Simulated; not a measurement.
# Response to strain in BAs

Consider BAs in the zinc blende structure (space group F-43m, No. 216).

```
BAs
1.0
    0.00000     2.39129     2.39129
    2.39129     0.00000     2.39129
    2.39129     2.39129     0.00000
As B
1 1
Direct
  0.75000   0.75000   0.75000
  0.00000   0.00000   0.00000
```

Cartesian axes are those of the cell as printed.

Strains are applied to the cell and any free atomic positions relax; under biaxial strain the out-of-plane vector relaxes too; under stress the whole cell relaxes.

Level of theory: plane-wave PAW DFT at the r2SCAN level (unnamed code 500 eV), without spin-orbit coupling, earlier PAW set.

Notes on the quantities. energy relative to the base: free energy F; electron mass: principal values.

```json
[
 {"change": "base", "gap character": "–", "energy relative to the base": "0 meV/atom", "electron mass": "0.21, 0.21, 1.1 mₑ (off the special points)", "shortest interatomic distance": "207.1 pm"},
 {"change": "biaxial strain −2.40 %, plane normal [001], relaxed out of plane", "gap character": "indirect, Γ → Γ–X (78 % along)", "energy relative to the base": "+17 meV/atom", "electron mass": "0.20, 0.21, 1.1 mₑ (off the special points)", "shortest interatomic distance": "204.6 pm"},
 {"change": "biaxial strain −2.16 %, plane normal [001], relaxed out of plane", "gap character": "indirect, Γ → Γ–X (78 % along)", "energy relative to the base": "+14 meV/atom", "electron mass": "0.20, 0.21, 1.1 mₑ (off the special points)", "shortest interatomic distance": "204.8 pm"},
 {"change": "biaxial strain +2.68 %, plane normal [111], relaxed out of plane", "gap character": "indirect, Γ → F–Γ (18 % along)", "energy relative to the base": "+22 meV/atom", "electron mass": "0.17, 0.30, 1.3 mₑ (off the special points)", "shortest interatomic distance": "207.3 pm"},
 {"change": "isotropic strain −0.71 %", "gap character": "–", "energy relative to the base": "+2.8 meV/atom", "electron mass": "0.21, 0.21, 1.0 mₑ (off the special points)", "shortest interatomic distance": "205.6 pm"},
 {"change": "uniaxial strain ε_xx = +1.28 %", "gap character": "indirect, Γ → Γ–X (82 % along)", "energy relative to the base": "+2.0 meV/atom", "electron mass": "0.21, 0.21, 1.0 mₑ (off the special points)", "shortest interatomic distance": "208.0 pm"},
 {"change": "uniaxial strain ε_xx = +2.63 %", "gap character": "indirect, Γ → Γ–X (82 % along)", "energy relative to the base": "+8.4 meV/atom", "electron mass": "0.21, 0.21, 1.0 mₑ (off the special points)", "shortest interatomic distance": "208.9 pm"},
 {"change": "uniaxial stress, 2 GPa tension along z", "gap character": "indirect, Γ → Γ–X (82 % along)", "energy relative to the base": "+0.6 meV/atom", "electron mass": "0.21, 0.21, 1.0 mₑ (off the special points)", "shortest interatomic distance": "207.4 pm"},
 {"change": "uniaxial stress, 8 GPa compression along x", "gap character": "indirect, Γ → Γ–M (78 % along)", "energy relative to the base": "+11 meV/atom", "electron mass": "0.21, 0.21, 1.0 mₑ (off the special points)", "shortest interatomic distance": "205.9 pm"},
 {"change": "tensor shear ε_xy = −0.66 %", "gap character": "indirect, Γ → Γ–X (82 % along)", "energy relative to the base": "+1.2 meV/atom", "electron mass": "0.18, 0.26, 1.2 mₑ (off the special points)", "shortest interatomic distance": "206.5 pm"}
]
```

Effective masses come from finite differences of ±0.01 Å⁻¹. Beyond what the load breaks, stability against distortions was not tested. k-point labels follow each cell's own Brillouin zone.
